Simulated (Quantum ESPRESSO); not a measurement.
## A self-consistent single point of Sr₂Sb (I4/mmm, 6 atoms in the cell) with Quantum ESPRESSO

Level of theory: PBEsol, GBRV 1.5 ultrasoft (PBESOL) pseudopotentials (plane waves; Quantum ESPRESSO).

Input as run:

```fortran
&CONTROL
  calculation = 'scf',
  prefix = 'run',
  outdir = './work',
  pseudo_dir = './',
  tprnfor = .true.,
  tstress = .true.,
/
&SYSTEM
  ibrav = 0,
  nat = 6,
  ntyp = 2,
  ecutwfc = 40,
  ecutrho = 200,
  occupations = 'smearing',
  smearing = 'fermi-dirac',
  degauss = 0.0073499,
/
&ELECTRONS
  conv_thr = 1.0d-10,
/
ATOMIC_SPECIES
Sr    87.6200  sr_pbesol_v1.uspp.F.UPF
Sb   121.7600  sb_pbesol_v1.4.uspp.F.UPF
CELL_PARAMETERS {angstrom}
  -2.5296300000     2.5296300000     8.9254760000
   2.5296300000    -2.5296300000     8.9254760000
   2.5296300000     2.5296300000    -8.9254760000
ATOMIC_POSITIONS {crystal}
Sr    0.0000000000    0.5000000000    0.5000000000
Sr    0.5000000000    0.0000000000    0.5000000000
Sr    0.3219100000    0.3219100000    0.0000000000
Sr    0.6780900000    0.6780900000    0.0000000000
Sb    0.1346700000    0.1346700000    0.0000000000
Sb    0.8653300000    0.8653300000    0.0000000000
K_POINTS {automatic}
4 4 4  0 0 0
```

The program printed (abridged):

```
     Message from routine setup:
     using ibrav=0 with symmetry is DISCOURAGED, use correct ibrav instead
     G-vector sticks info
     --------------------
     sticks:   dense  smooth     PW     G-vecs:    dense   smooth      PW
     Sum        3617    2905    953                73607    52763    9999

     bravais-lattice index     =            0
     lattice parameter (alat)  =      18.1711  a.u.
     unit-cell volume          =    1541.7075 (a.u.)^3
     number of atoms/cell      =            6
     number of atomic types    =            2
     number of electrons       =        70.00
     number of Kohn-Sham states=           42
     kinetic-energy cutoff     =      40.0000  Ry
     charge density cutoff     =     200.0000  Ry
     scf convergence threshold =      1.0E-10
     mixing beta               =       0.7000
     number of iterations used =            8  plain     mixing
     Exchange-correlation= SLA  PW   PSX  PSC
                           (   1   4  10   8   0   0   0)

     crystal axes: (cart. coord. in units of alat)
               a(1) = (  -0.263072   0.263072   0.928217 )
               a(2) = (   0.263072  -0.263072   0.928217 )
               a(3) = (   0.263072   0.263072  -0.928217 )

     reciprocal axes: (cart. coord. in units 2 pi/alat)
               b(1) = (  0.000000  1.900619  0.538667 )
               b(2) = (  1.900619  0.000000  0.538667 )
               b(3) = (  1.900619  1.900619  0.000000 )

     ./sr_pbesol_v1.uspp.F.UPF
     Pseudo is Ultrasoft + core correction, Zval = 10.0
     Using radial grid of  883 points,  6 beta functions with:
     Q(r) pseudized with  6 coefficients,  rinner =    1.400   1.400   1.400
                                                       1.400   1.400

     ./sb_pbesol_v1.4.uspp.F.UPF
     Pseudo is Ultrasoft + core correction, Zval = 15.0
     Using radial grid of  891 points,  6 beta functions with:
     Q(r) pseudized with  8 coefficients,  rinner =    1.350   1.350   1.350
                                                       1.350   1.350

     atomic species   valence    mass     pseudopotential
     Sr               10.00    87.62000     Sr( 1.00)
     Sb               15.00   121.76000     Sb( 1.00)

     16 Sym. Ops., with inversion, found

   Cartesian axes

     site n.     atom                  positions (alat units)
         1        Sr     tau(   1) = (   0.2630722   0.0000000   0.0000000  )
         2        Sr     tau(   2) = (   0.0000000   0.2630722   0.0000000  )
         3        Sr     tau(   3) = (   0.0000000   0.0000000   0.5976044  )
         4        Sr     tau(   4) = (   0.0000000   0.0000000   1.2588288  )
         5        Sb     tau(   5) = (   0.0000000   0.0000000   0.2500059  )
         6        Sb     tau(   6) = (   0.0000000   0.0000000   1.6064273  )

     number of k points=    13  Fermi-Dirac smearing, width (Ry)=  0.0073
                       cart. coord. in units 2pi/alat
        k(    1) = (   0.0000000   0.0000000   0.0000000), wk =   0.0312500
        k(    2) = (   0.4751547   0.4751547   0.0000000), wk =   0.1250000
        k(    3) = (  -0.9503095  -0.9503095   0.0000000), wk =   0.0625000
   [... 10 lines left out ...]

     Dense  grid:    73607 G-vectors     FFT dimensions: (  81,  81,  81)

     Smooth grid:    52763 G-vectors     FFT dimensions: (  75,  75,  75)

     Initial potential from superposition of free atoms

     starting charge      67.8769, renormalised to      70.0000

     negative rho (up, down):  2.604E-01 0.000E+00

     Self-consistent Calculation

     iteration #  1     ecut=    40.00 Ry     beta= 0.70
     Davidson diagonalization with overlap
     ethr =  1.00E-02,  avg # of iterations =  2.9

     negative rho (up, down):  2.529E-01 0.000E+00

     total energy              =    -649.56104189 Ry
     estimated scf accuracy    <       0.95615874 Ry

     iteration #  2     ecut=    40.00 Ry     beta= 0.70
     Davidson diagonalization with overlap
     ethr =  1.37E-03,  avg # of iterations =  3.6

     negative rho (up, down):  2.570E-01 0.000E+00

     total energy              =    -649.49990696 Ry
     estimated scf accuracy    <       0.92150914 Ry

     iteration #  3     ecut=    40.00 Ry     beta= 0.70
     Davidson diagonalization with overlap
     ethr =  1.32E-03,  avg # of iterations =  4.2

     negative rho (up, down):  2.602E-01 0.000E+00

     total energy              =    -649.66252303 Ry
     estimated scf accuracy    <       1.16889771 Ry

   [... 9 blocks of this kind left out ...]

     iteration # 13     ecut=    40.00 Ry     beta= 0.70
     Davidson diagonalization with overlap
     ethr =  1.54E-12,  avg # of iterations =  4.2

     negative rho (up, down):  2.617E-01 0.000E+00

     total energy              =    -649.82623547 Ry
     estimated scf accuracy    <          1.1E-10 Ry

     iteration # 14     ecut=    40.00 Ry     beta= 0.70
     Davidson diagonalization with overlap
     ethr =  1.57E-13,  avg # of iterations =  3.1

     negative rho (up, down):  2.617E-01 0.000E+00

     End of self-consistent calculation

          k = 0.0000 0.0000 0.0000 (  6641 PWs)   bands (ev):

   -28.5013 -28.4947 -28.1990 -28.1085 -20.4834 -20.4833 -20.4813 -20.4810
   -20.4795 -20.4787 -20.4787 -20.4785 -20.4785 -20.4784 -10.5411 -10.5345
   -10.5287 -10.5287 -10.5227 -10.5227 -10.4460 -10.4460 -10.2362 -10.1242
    -9.9951  -9.9951  -1.3895  -0.9252   4.2664   6.1274   6.1660   6.1660
     6.3171   6.6446   6.6446   8.2186   8.5494   8.6423   8.6832   9.0458
     9.1206   9.1842

          k = 0.4752 0.4752 0.0000 (  6596 PWs)   bands (ev):

   -28.4991 -28.4958 -28.1762 -28.1309 -20.4835 -20.4835 -20.4808 -20.4807
   -20.4793 -20.4786 -20.4785 -20.4785 -20.4784 -20.4784 -10.5925 -10.5584
   -10.5474 -10.5021 -10.4944 -10.4932 -10.4844 -10.2778 -10.2197 -10.2120
   -10.1531  -9.9682  -1.0839  -0.8849   4.8983   5.1184   5.4412   5.6263
     5.7742   6.0788   7.2799   8.4390   8.6238   8.7888   9.0336  10.0087
    10.0823  10.2087

   [... 11 blocks of this kind left out ...]

     the Fermi energy is     7.7987 ev

!    total energy              =    -649.82623547 Ry
     estimated scf accuracy    <          3.7E-13 Ry
     smearing contrib. (-TS)   =      -0.00489786 Ry
     internal energy E=F+TS    =    -649.82133761 Ry

     The total energy is F=E-TS. E is the sum of the following terms:
     one-electron contribution =    -281.80912585 Ry
     hartree contribution      =     164.34922523 Ry
     xc contribution           =    -159.64048715 Ry
     ewald contribution        =    -372.72094985 Ry

     convergence has been achieved in  14 iterations

     negative rho (up, down):  2.617E-01 0.000E+00

     Forces acting on atoms (cartesian axes, Ry/au):

     atom    1 type  1   force =     0.00000000    0.00000000   -0.00000000
     atom    2 type  1   force =     0.00000000    0.00000000    0.00000000
     atom    3 type  1   force =     0.00000000    0.00000000   -0.00096192
     atom    4 type  1   force =    -0.00000000   -0.00000000    0.00096192
     atom    5 type  2   force =     0.00000000    0.00000000   -0.00288266
     atom    6 type  2   force =     0.00000000    0.00000000    0.00288266

     Total force =     0.004298     Total SCF correction =     0.000002

     negative rho (up, down):  2.617E-01 0.000E+00
          total   stress  (Ry/bohr**3)                   (kbar)     P=      -14.54
  -0.00009273   0.00000000   0.00000000          -13.64        0.00        0.00
  -0.00000000  -0.00009273  -0.00000000           -0.00      -13.64       -0.00
   0.00000000   0.00000000  -0.00011113            0.00        0.00      -16.35

   JOB DONE.
```

The run converged in 14 iterations.

The starting cell comes from a database of computed structures (which also holds hypothetical and non-ambient phases and stackings), without a prior relaxation at this level. Its lattice was rescaled by a random factor within 2.5 % of one. The run gives no clean gap (levels at the Fermi energy touch, overlap or are partly filled at this smearing), which alone does not show that the compound is a metal.

Cost on one core of a shared machine: roughly 4 min.
